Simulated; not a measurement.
wurtzite ZnO, (10-10) cell, strained to ZnO +1.0% (held in plane at the lattice of ZnO strained by +1 %): strain +1.00 and +1.00 % in plane, -1.05 % along the normal after relaxing.

```
CELL_PARAMETERS angstrom
      3.31228     0.00000     0.00000
      0.00000     5.34674     0.00000
      0.00000     0.00000     5.62074
ATOMIC_POSITIONS crystal
  Zn 0.00000 0.99965 0.00105
  O  0.00000 0.37635 0.00228
  Zn 0.50000 0.49965 0.16562
  O  0.50000 0.87635 0.16439
  Zn 0.50000 0.99965 0.50105
  O  0.50000 0.37635 0.50228
  Zn 0.00000 0.49965 0.66562
  O  0.00000 0.87635 0.66439
```

Levels used, each named beside its values: PBE (plane waves to 420 eV, PAW); r2SCAN (plane waves to 500 eV, PAW); PBE with spin-orbit coupling (plane waves to 420 eV, PAW); HSE06 (plane waves to 420 eV, PAW); HSE06 with spin-orbit coupling (plane waves to 420 eV, PAW). Geometries and values that name no level are of the first. Values not marked SOC have no spin–orbit coupling; PBE gaps are too small against experiment. Its k-point mesh 9×6×6, Fermi–Dirac width 0.01 eV. HSE06 ran on meshes of its own (6×4×4, 5×3×3); its edges and gaps are taken over the mesh and over extra points off it, mostly where PBE has its edges.

All levels ran on one geometry.

```json
[
 {"level": "PBE", "mesh": "9×6×6", "gap (eV)": "0.69", "valence edge over the mean potential (eV)": "3.00", "conduction edge (eV)": "3.69"},
 {"level": "r2SCAN", "mesh": "9×6×6", "gap (eV)": "1.12", "valence edge over the mean potential (eV)": "2.62", "conduction edge (eV)": "3.74"},
 {"level": "HSE06", "mesh": "6×4×4", "gap (eV)": "[?]", "valence edge over the mean potential (eV)": "[?]", "conduction edge (eV)": "[?]"},
 {"level": "PBE+SOC", "mesh": "9×6×6", "gap (eV)": "0.69", "valence edge over the mean potential (eV)": "3.00", "conduction edge (eV)": "3.69"},
 {"level": "HSE06+SOC", "mesh": "5×3×3", "gap (eV)": "[?]", "valence edge over the mean potential (eV)": "[?]", "conduction edge (eV)": "[?]"}
]
```

Question: Some entries are withheld; supply them.

Answer: 
- HSE06, gap (eV): 2.36
- HSE06, valence edge over the mean potential (eV): 1.75
- HSE06, conduction edge (eV): 4.11
- HSE06+SOC, gap (eV): 2.36
- HSE06+SOC, valence edge over the mean potential (eV): 1.75
- HSE06+SOC, conduction edge (eV): 4.12
